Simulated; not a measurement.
Start of a relaxation of Al-slab on MoS2 (a run towards one local minimum of the spacing) (MoS2 trigonal-prismatic (1H); layers strained to one cell):

```xyz
25
Lattice="5.4629 0.0000 0.0000 -2.7314 4.7310 0.0000 0.0000 0.0000 30.9830" Properties=species:S:1:pos:R:3 pbc="T T T"
S     -0.9105     4.7310     9.0000
S      1.8209     3.1540     9.0000
S     -0.9105     1.5770     9.0000
Mo     0.9105     1.5770    10.5600
Mo     0.9105     4.7310    10.5600
Mo    -1.8210     3.1540    10.5600
S     -0.9105     4.7310    12.1200
S      1.8209     3.1540    12.1200
S     -0.9105     1.5770    12.1200
Al     0.0000     0.0000    15.0200
Al    -1.3657     2.3655    15.0200
Al     2.7314     0.0000    15.0200
Al     1.3657     2.3655    15.0200
Al     2.7314     3.1540    17.3409
Al     4.0971     0.7885    17.3409
Al     0.0000     3.1540    17.3409
Al     1.3657     0.7885    17.3409
Al     1.3657     3.9425    19.6619
Al     2.7314     1.5770    19.6619
Al    -1.3657     3.9425    19.6619
Al     0.0000     1.5770    19.6619
Al     0.0000     0.0000    21.9828
Al    -1.3657     2.3655    21.9828
Al     2.7314     0.0000    21.9828
Al     1.3657     2.3655    21.9828
```

Calculation: PBE+D3(BJ) (plane waves to 420 eV, PAW). Spin–orbit coupling is left out; the runs are not spin-polarised. Its k-point mesh 9×9×1, Fermi–Dirac width 0.05 eV. A dipole correction is on.

Held fixed: the whole cell; x and y of atoms 18, 19, 20, 21, 22, 23, 24, 25 are held; free forces relaxed under 0.012 eV/Å.

Q: What does it relax into, and how much energy is released?

A: The energy falls by 0.178 eV, and the end has space group P3, which the start had and the run cannot lower; the largest move of an atom within the cell is 0.211 Å (Al12).

```xyz
25
Lattice="5.4629 0.0000 0.0000 -2.7314 4.7310 0.0000 0.0000 0.0000 30.9830" Properties=species:S:1:pos:R:3 pbc="T T T"
S     -0.9072     4.7310     9.0184
S      1.8194     3.1511     9.0184
S     -0.9122     1.5798     9.0184
Mo     0.9090     1.5745    10.5848
Mo     0.9134     4.7309    10.5848
Mo    -1.8224     3.1565    10.5848
S     -0.8967     4.7319    12.1734
S      1.8149     3.1416    12.1734
S     -0.9181     1.5884    12.1734
Al     0.0000     0.0000    14.9773
Al    -1.3531     2.3418    14.8103
Al     2.7046     0.0010    14.8103
Al     1.3799     2.3882    14.8103
Al     2.7260     3.1432    17.2924
Al     4.0906     0.7986    17.2924
Al     0.0000     3.1540    17.2706
Al     1.3778     0.7891    17.2924
Al     1.3657     3.9425    19.6713
Al     2.7314     1.5770    19.7036
Al    -1.3657     3.9425    19.6713
Al     0.0000     1.5770    19.6713
Al     0.0000     0.0000    22.0920
Al    -1.3657     2.3655    22.1224
Al     2.7314     0.0000    22.1224
Al     1.3657     2.3655    22.1224
```
